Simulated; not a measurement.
# InAs: tensor shear ε_xy = +1.14 %

The parent structure is InAs in the zinc blende structure (space group F-43m, No. 216; a = 6.1863 Å). Axes: x, y, z lie along the cube axes.

Perturbation: tensor shear ε_xy = +1.14 % (engineering shear γ = 0.0228), atoms relaxed at fixed cell.

Method: PBE, no spin-orbit coupling. k-mesh 9×9×9 (Γ-centred); smearing 0.05 eV (Fermi–Dirac).

- Volume per atom: 29.59 Å³ (base 29.59 Å³)
- Space group: Imm2 (No. 44) (base F-43m (No. 216))
- Shortest interatomic distance: 2.671 Å (base 2.679 Å)
- Energy relative to the base (free energy F): +1.6 meV/atom
- Band gap: zero (base zero)
- Valley order (the lowest conduction-band minima on the path, energy above the VBM, named in the base's zone): Γ 0.02 eV; L along [1-1-1] 0.68 eV; L along [111] 0.86 eV
- Largest internal atomic displacement: 0.011 Å
- Stress (xx, yy, zz, yz, xz, xy; compression positive): (0.0, 0.0, 0.0, 0.0, 0.0, -0.8) GPa (rough)

Final structure:

```
InAs
1.0
    0.03526     3.09317     3.09317
    3.09317     0.03526     3.09317
    3.12843     3.12843     0.00000
In As
1 1
Direct
  0.00179   0.00179   0.99821
  0.24821   0.24821   0.25179
```

Without a gap, meshes like the base's 9×9×9 leave anisotropic stresses uncertain by several tenths of a GPa, and small strain energies with them. The cells carry an imposed strain or load. Whether these cells are dynamically stable was not tested. The final runs are not spin-polarised. Gaps under 0.05 eV, about the width of the smearing, are given as zero. A zero or small gap of InAs can be the functional's error rather than a property of the material.
